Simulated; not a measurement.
Results of PBE (plane waves, PAW) for brucite Mg(OH)2 (model structure).

Rigid layers of the crystal as relaxed at this level are moved apart or together:

```csv
run,k mesh,layer repeat (Å),energy against free layers (meV/Å²),gap on the mesh (eV)
1,12×12×8,4.47,-4.67,4.591
2,12×12×8,4.62,-8.41,4.410
3,12×12×8,4.77,-9.74,4.225
4,12×12×8,4.97,-9.48,3.986
5,12×12×6,5.27,-7.40,3.665
6,12×12×6,5.77,-3.88,3.274
7,12×12×6,6.77,-0.73,2.919
8,12×12×4,8.77,0.15,2.922
```

The lowest energy of these points lies at a layer repeat of 4.77 Å.

A model structure was made by putting elements into a prototype or built by hand; here it ended with the formula and space group of a phase in our tables.
